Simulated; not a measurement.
Results of PBEsol (plane waves, PAW) for SiC (model structure, started from the rocksalt type, Fm-3m, No. 225, 2 atoms in the cell).

Run with plane-wave cutoff 520 eV, 24×24×24 k mesh, Fermi–Dirac smearing 0.05 eV, scalar-relativistic PAW data made under PBE.

Cell (relaxed at this level):

```
CELL_PARAMETERS angstrom
      0.00000     2.01700     2.01700
      2.01700     0.00000     2.01700
      2.01700     2.01700     0.00000
ATOMIC_POSITIONS crystal
  C  0.00000 0.00000 0.00000
  Si 0.50000 0.50000 0.50000
```

Task: What does this level give for the bulk modulus?

Result: 
* **bulk modulus**: 256 GPa

The run finds no gap.

Note: the bulk modulus is −V dP/dV from two relaxed cells at ±2 % in volume; the relaxation could raise the start's symmetry but not lower it, so the cell can be a saddle point.

Computed values are for the static lattice.

A model structure was made by putting elements into a prototype or built by hand; it is no filed structure, need not be a known phase, and can be a saddle point held by its symmetry.
